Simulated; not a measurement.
Start of a relaxation of Bi2(Te,Se)3 alloy cell Bi6SeTe8 (tetradymite start):

```xyz
45
Lattice="13.2067 0.0000 0.0000 -6.6033 11.4373 0.0000 0.0000 -2.5416 10.1370" Properties=species:S:1:pos:R:3 pbc="T T T"
Bi     0.0000     2.5416     2.0274
Bi    -2.2011     6.3541     2.0274
Bi    -4.4022    10.1665     2.0274
Bi     4.4022     2.5416     2.0274
Bi     2.2011     6.3541     2.0274
Bi     0.0000    10.1665     2.0274
Bi     8.8044     2.5416     2.0274
Bi     6.6033     6.3541     2.0274
Bi     4.4022    10.1665     2.0274
Bi     0.0000     2.5416     8.1096
Bi    -2.2011     6.3541     8.1096
Bi     2.2011    -1.2708     8.1096
Bi     4.4022     2.5416     8.1096
Bi     2.2011     6.3541     8.1096
Bi     6.6033    -1.2708     8.1096
Bi     8.8044     2.5416     8.1096
Bi     6.6033     6.3541     8.1096
Bi    11.0056    -1.2708     8.1096
Te     6.6033     8.8957    10.1370
Te    11.0056     3.8124     0.0000
Te     8.8044     7.6249     0.0000
Te     4.4022     0.0000     0.0000
Te     2.2011     3.8124     0.0000
Te     0.0000     7.6249     0.0000
Te     8.8044     0.0000     0.0000
Te     6.6033     3.8124     0.0000
Te     4.4022     7.6249     0.0000
Te     0.0000     0.0000     6.4167
Te    -2.2011     3.8124     6.4167
Te    -4.4022     7.6249     6.4167
Te     4.4022     0.0000     6.4167
Te     2.2011     3.8124     6.4167
Te     0.0000     7.6249     6.4167
Te     8.8044     0.0000     6.4167
Te     6.6033     3.8124     6.4167
Te     4.4022     7.6249     6.4167
Se     0.0000     5.0833     3.7203
Te    -2.2011     8.8957     3.7203
Te     2.2011     1.2708     3.7203
Te     4.4022     5.0833     3.7203
Se     2.2011     8.8957     3.7203
Te     6.6033     1.2708     3.7203
Te     8.8044     5.0833     3.7203
Se     6.6033     8.8957     3.7203
Te    11.0056     1.2708     3.7203
```

All values below come from PBE+D3(BJ) (plane waves to 420 eV, PAW). Spin–orbit coupling is left out. Its k-point mesh 2×2×3, Fermi–Dirac width 0.01 eV.

Held fixed: nothing of the cell; free forces relaxed under 0.03 eV/Å.

**Question.** What does it relax into, and how much energy is released?

**Answer.** The energy falls by 0.586 eV, and the end has space group P1.

```xyz
45
Lattice="13.0762 0.0007 0.0024 -6.5375 11.3201 0.0029 0.0017 -2.5120 10.0670" Properties=species:S:1:pos:R:3 pbc="T T T"
Bi    -0.0034     2.5776     2.0665
Bi    -2.1293     6.2657     2.0330
Bi    -4.4066    10.0256     2.0648
Bi     4.3604     2.5202     2.0402
Bi     2.1276     6.3209     2.0648
Bi     0.0521    10.0260     2.0622
Bi     8.7212     2.5181     2.0393
Bi     6.5401     6.3438     2.0402
Bi     4.3541     9.9998     2.0919
Bi     0.0028     2.5109     8.0280
Bi    -2.1726     6.3092     8.0149
Bi     2.1754    -1.2608     8.0922
Bi     4.3476     2.5284     8.0464
Bi     2.1929     6.3066     8.0203
Bi     6.5446    -1.2766     8.0672
Bi     8.7329     2.5146     8.0248
Bi     6.5257     6.3109     8.0602
Bi    10.8994    -1.2623     8.0532
Te     6.5052     8.8266    10.1506
Te    10.8955     3.7719     0.0029
Te     8.7513     7.5342     0.0124
Te     4.3604    -0.0412     0.0759
Te     2.1786     3.8075     0.0369
Te    -0.0004     7.5554    -0.0229
Te     8.7492    -0.0197     0.0428
Te     6.5417     3.8046     0.0235
Te     4.3262     7.5330     0.0264
Te     0.0172    -0.0388     6.3112
Te    -2.1553     3.7925     6.2810
Te    -4.3935     7.5814     6.3141
Te     4.3554    -0.0171     6.3415
Te     2.1650     3.7896     6.2874
Te     0.0248     7.5594     6.2795
Te     8.7092    -0.0357     6.3066
Te     6.5357     3.7960     6.3175
Te     4.3771     7.5773     6.2852
Se    -0.0008     5.0531     3.5782
Te    -2.1728     8.7835     3.7761
Te     2.1726     1.2567     3.7793
Te     4.3506     5.0566     3.7700
Se     2.1798     8.7848     3.5913
Te     6.5439     1.2497     3.7775
Te     8.7263     5.0498     3.7667
Se     6.5294     8.7900     3.5843
Te    10.8987     1.2496     3.7884
```
